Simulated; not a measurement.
Results of PBEsol (PAW) for CrCl2 (Pnnm, No. 58).

Settings: plane-wave cutoff 520 eV, 10×6×6 k mesh (along the axes of the cell as run), Fermi–Dirac smearing 0.01 eV, spin-polarised with parallel moments, scalar-relativistic PAW data made under PBE.

Response to compression and expansion:

Shape and atoms are relaxed at each volume. At the smallest volume the cell turns nearly tetragonal, close to undistorted rutile (the two long axes are 5.96 and 5.97 Å, against 5.91 and 6.26 Å at the next volume). The pressure therefore falls there on compression, and the rows don't follow one smooth equation of state.

```tsv
V (Å³/atom)	P (GPa)	smallest gap on the k mesh (eV)
21.004	0.15	0.000
21.442	0.28	0.003
21.879	0.00	0.146
22.317	-0.26	0.258
22.755	-0.46	0.353
```

Note: the magnetic order was assumed, not searched for or taken from measurement; without U or exact exchange, gaps and moments of open d shells tend to come out too small.
